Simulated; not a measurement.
System: zinc-blende ZnO (metastable phase). Method: PBE0-D3(BJ) (plane waves, PAW).

Settings: plane-wave cutoff 460 eV, 8×8×8 k mesh, Fermi–Dirac smearing 0.01 eV, scalar-relativistic PAW data made under PBE.

The direct gap at Γ against volume; x = 100 ln(V/11.647 Å³). One gap is withheld.

```
V (Å³/atom)      x  gap (eV)
-----------  -----  --------
11.065       -5.13     3.229
11.356       -2.53     3.172
11.647        0.00     3.115
11.821        1.48     3.081
12.230        4.88         ?
```

Question: Fit a straight line to the rows shown, give the volume deformation potential and predict the withheld gap.

Answer: Means of the 4 rows: x̄ = -1.545, ȳ = 3.1492 eV. Σ(x − x̄)(y − ȳ) = -0.5677 and Σ(x − x̄)² = 25.360, so the slope is -0.0224 eV per unit of x, and dE_g/d ln V = -2.2 eV. At x = 4.88: 3.1492 + (-0.0224) × (4.88 − (-1.545)) = 3.005 eV. The run gives 3.001 eV, 0.004 eV below the line.

Measured, for comparison: band gap 3.27 eV (temperature not stated, no zero-point or thermal correction, thin film (phase not grown in bulk); the source names no primary; as tabulated in Aras and Kılıç (2014), arXiv:1312.4272).

Note: each row is a single point in the ideal zinc-blende cell, scaled to the volume shown; nothing was relaxed.

The program is a first-principles code.
